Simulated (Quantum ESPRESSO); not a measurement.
## Input and output of a self-consistent single point for ZnS (P6_3mc, 16 atoms in the cell) (Quantum ESPRESSO)

Method: PBE, GBRV 1.5 ultrasoft (PBE) pseudopotentials (plane waves; Quantum ESPRESSO).

The input file:

```fortran
&control
   calculation = 'scf',
   prefix = 'run',
   outdir = './tmp',
   pseudo_dir = './',
   tprnfor = .true.,
   tstress = .true.,
/
&system
   ibrav = 4,
   celldm(1) = 7.3227581263,
   celldm(3) = 6.535822450492,
   nat = 16,
   ntyp = 2,
   ecutwfc = 50,
   ecutrho = 250,
   occupations = 'fixed',
   nbnd = 112,
/
&electrons
   conv_thr = 1.0d-10,
/
ATOMIC_SPECIES
Zn    65.3800  zn_pbe_v1.uspp.F.UPF
S     32.0600  s_pbe_v1.4.uspp.F.UPF
ATOMIC_POSITIONS angstrom
Zn    0.0000000000    2.2372534942   18.9926346103
Zn    1.9375183607    1.1186267471    6.3293586103
Zn    0.0000000000    2.2372534942    3.1605004241
Zn    1.9375183607    1.1186267471   15.8237764241
Zn    0.0000000000    0.0000000000    0.0010130621
Zn    0.0000000000    0.0000000000   12.6642890621
Zn    1.9375183607    1.1186267471   22.1688374966
Zn    0.0000000000    2.2372534942    9.5055614966
S     0.0000000000    0.0000000000   15.0366271879
S     0.0000000000    0.0000000000    2.3733511879
S     1.9375183607    1.1186267471   24.5411756225
S     0.0000000000    2.2372534942   11.8778996225
S     0.0000000000    2.2372534942    5.5338516120
S     1.9375183607    1.1186267471   18.1971276120
S     1.9375183607    1.1186267471    8.7105610294
S     0.0000000000    2.2372534942   21.3738370294
K_POINTS automatic
7 7 1  0 0 0
```

Log, with long lists cut:

```
     G-vector sticks info
     --------------------
     sticks:   dense  smooth     PW     G-vecs:    dense   smooth      PW
     Sum         925     745    211               148453   106391   16381

     bravais-lattice index     =            4
     lattice parameter (alat)  =       7.3228  a.u.
     unit-cell volume          =    2222.5674 (a.u.)^3
     number of atoms/cell      =           16
     number of atomic types    =            2
     number of electrons       =       208.00
     number of Kohn-Sham states=          112
     kinetic-energy cutoff     =      50.0000  Ry
     charge density cutoff     =     250.0000  Ry
     scf convergence threshold =      1.0E-10
     mixing beta               =       0.7000
     number of iterations used =            8  plain     mixing
     Exchange-correlation=  SLA  PW   PBX  PBC
                           (   1   4   3   4   0   0   0)

     crystal axes: (cart. coord. in units of alat)
               a(1) = (   1.000000   0.000000   0.000000 )
               a(2) = (  -0.500000   0.866025   0.000000 )
               a(3) = (   0.000000   0.000000   6.535822 )

     reciprocal axes: (cart. coord. in units 2 pi/alat)
               b(1) = (  1.000000  0.577350 -0.000000 )
               b(2) = (  0.000000  1.154701  0.000000 )
               b(3) = (  0.000000 -0.000000  0.153003 )

     ./zn_pbe_v1.uspp.F.UPF
     Pseudo is Ultrasoft, Zval = 20.0
     Using radial grid of  943 points,  6 beta functions with:
     Q(r) pseudized with  8 coefficients,  rinner =    1.100   1.100   1.100
                                                       1.100   1.100

     ./s_pbe_v1.4.uspp.F.UPF
     Pseudo is Ultrasoft + core correction, Zval =  6.0
     Using radial grid of  907 points,  6 beta functions with:
     Q(r) pseudized with  8 coefficients,  rinner =    1.300   1.300   1.300
                                                       1.300   1.300

   [... lines left out ...]
        13        S      tau(  13) = (   0.0000000   0.5773503   1.4280772  )
        14        S      tau(  14) = (   0.5000000   0.2886751   4.6959884  )
        15        S      tau(  15) = (   0.5000000   0.2886751   2.2478654  )
        16        S      tau(  16) = (   0.0000000   0.5773503   5.5157766  )

     number of k points=     8
                       cart. coord. in units 2pi/alat
        k(    1) = (   0.0000000   0.0000000   0.0000000), wk =   0.0408163
        k(    2) = (   0.0000000   0.1649572   0.0000000), wk =   0.2448980
        k(    3) = (   0.0000000   0.3299144   0.0000000), wk =   0.2448980
        k(    4) = (   0.0000000   0.4948717   0.0000000), wk =   0.2448980
        k(    5) = (   0.1428571   0.2474358   0.0000000), wk =   0.2448980
        k(    6) = (   0.1428571   0.4123930   0.0000000), wk =   0.4897959
        k(    7) = (   0.1428571   0.5773503   0.0000000), wk =   0.2448980
        k(    8) = (   0.2857143   0.4948717   0.0000000), wk =   0.2448980

     Dense  grid:   148453 G-vectors     FFT dimensions: (  40,  40, 250)

     Smooth grid:   106391 G-vectors     FFT dimensions: (  36,  36, 216)

     Initial potential from superposition of free atoms

     starting charge     207.9986, renormalised to     208.0000
     Self-consistent Calculation

     iteration #  1     ecut=    50.00 Ry     beta= 0.70
     Davidson diagonalization with overlap
     ethr =  1.00E-02,  avg # of iterations =  2.6

     Threshold (ethr) on eigenvalues was too large:
     Diagonalizing with lowered threshold

     Davidson diagonalization with overlap
     ethr =  4.08E-04,  avg # of iterations =  2.0

     total energy              =   -3885.81928672 Ry
     estimated scf accuracy    <       0.84567487 Ry

     iteration #  2     ecut=    50.00 Ry     beta= 0.70
     Davidson diagonalization with overlap
     ethr =  4.07E-04,  avg # of iterations =  3.0

     total energy              =   -3886.03653535 Ry
     estimated scf accuracy    <       0.63299664 Ry

     iteration #  3     ecut=    50.00 Ry     beta= 0.70
     Davidson diagonalization with overlap
     ethr =  3.04E-04,  avg # of iterations =  2.0

     total energy              =   -3886.16852513 Ry
     estimated scf accuracy    <       0.02069551 Ry

   [... 8 blocks of this kind left out ...]

     iteration # 12     ecut=    50.00 Ry     beta= 0.70
     Davidson diagonalization with overlap
     ethr =  1.33E-12,  avg # of iterations =  2.9

     total energy              =   -3886.17406296 Ry
     estimated scf accuracy    <          6.1E-10 Ry

     iteration # 13     ecut=    50.00 Ry     beta= 0.70
     Davidson diagonalization with overlap
     ethr =  2.93E-13,  avg # of iterations =  2.5
     End of self-consistent calculation

          k = 0.0000 0.0000 0.0000 ( 13325 PWs)   bands (ev):

  -118.6211-118.6211-118.6201-118.6201-118.6112-118.6112-118.5962-118.5962
   -72.7912 -72.7911 -72.7907 -72.7907 -72.7907 -72.7907 -72.7900 -72.7900
   -72.7898 -72.7898 -72.7897 -72.7897 -72.7815 -72.7815 -72.7814 -72.7814
   -72.7805 -72.7805 -72.7663 -72.7663 -72.7660 -72.7660 -72.7660 -72.7660
    -6.6901  -6.5924  -6.5694  -6.3040  -6.2913  -5.9886  -5.9699  -5.8341
    -0.0117  -0.0068  -0.0065  -0.0065   0.0003   0.0003   0.0085   0.0252
     0.0252   0.0442   0.0442   0.0452   0.0564   0.0604   0.0604   0.0779
     0.0779   0.0911   0.0911   0.0965   0.0965   0.2624   0.2662   0.4333
     0.4333   0.4344   0.4344   0.4382   0.4382   0.4395   0.4395   0.4483
     0.4483   0.4534   0.4534   0.4777   0.4777   0.4804   0.4804   0.6306
     1.1518   1.9809   1.9954   3.4287   3.4407   5.0647   5.0822   5.3593
     5.3593   5.4603   5.4603   5.4714   5.4714   5.7340   5.7340   5.7417
     5.7417   6.0297   6.0297   6.0463   6.0463   6.1584   6.1735   6.1735
     8.1121   8.9168   8.9914   9.3268   9.3791   9.4787   9.4810   9.5857

          k = 0.0000 0.1650 0.0000 ( 13270 PWs)   bands (ev):

  -118.6210-118.6210-118.6201-118.6201-118.6112-118.6112-118.5962-118.5962
   -72.7911 -72.7911 -72.7907 -72.7907 -72.7907 -72.7907 -72.7900 -72.7900
   -72.7898 -72.7898 -72.7897 -72.7897 -72.7814 -72.7814 -72.7814 -72.7814
   -72.7805 -72.7805 -72.7663 -72.7662 -72.7660 -72.7660 -72.7660 -72.7660
    -6.5646  -6.4725  -6.4500  -6.2016  -6.1889  -5.9091  -5.8901  -5.7662
    -0.0208  -0.0183   0.0027   0.0159   0.0181   0.0262   0.0293   0.0314
     0.0466   0.0510   0.0530   0.0741   0.0830   0.0871   0.0900   0.0947
     0.1005   0.1127   0.1151   0.1250   0.1327   0.2660   0.2678   0.4152
     0.4184   0.4222   0.4267   0.4285   0.4319   0.4361   0.4481   0.4487
     0.4531   0.4615   0.4630   0.4811   0.4821   0.4853   0.5006   0.6637
     1.3318   2.0700   2.0836   3.3461   3.3601   4.4640   4.5227   4.5289
     4.6497   4.6706   5.0595   5.0720   5.0961   5.1409   5.1879   5.2048
   [... lines left out ...]
     highest occupied, lowest unoccupied level (ev):     6.1735    8.1121
!    total energy              =   -3886.17406296 Ry
   [... lines left out ...]
     atom    4 type  1   force =     0.00000000    0.00000000    0.00043617
     atom    5 type  1   force =     0.00000000    0.00000000    0.00027535
     atom    6 type  1   force =     0.00000000    0.00000000    0.00027535
     atom    7 type  1   force =     0.00000000    0.00000000   -0.00081002
     atom    8 type  1   force =     0.00000000   -0.00000000   -0.00081002
     atom    9 type  2   force =     0.00000000   -0.00000000   -0.00010260
     atom   10 type  2   force =    -0.00000000   -0.00000000   -0.00010260
     atom   11 type  2   force =     0.00000000    0.00000000   -0.00070103
     atom   12 type  2   force =    -0.00000000   -0.00000000   -0.00070103
     atom   13 type  2   force =     0.00000000   -0.00000000    0.00043997
     atom   14 type  2   force =     0.00000000    0.00000000    0.00043997
     atom   15 type  2   force =     0.00000000    0.00000000   -0.00011013
     atom   16 type  2   force =     0.00000000   -0.00000000   -0.00011013

     Total force =     0.001979     Total SCF correction =     0.000028

          total   stress  (Ry/bohr**3)                   (kbar)     P=      -15.59
  -0.00010609   0.00000000   0.00000000          -15.61        0.00        0.00
   0.00000000  -0.00010609   0.00000000            0.00      -15.61        0.00
   0.00000000   0.00000000  -0.00010585            0.00        0.00      -15.57

   JOB DONE.
```

The run converged in 13 iterations.

The starting cell comes from a database of computed structures (which also holds hypothetical and non-ambient phases and stackings), without a prior relaxation at this level. Its lattice was rescaled by a random factor within 2.5 % of one.

Cost on one core of a shared machine: roughly 5 min.
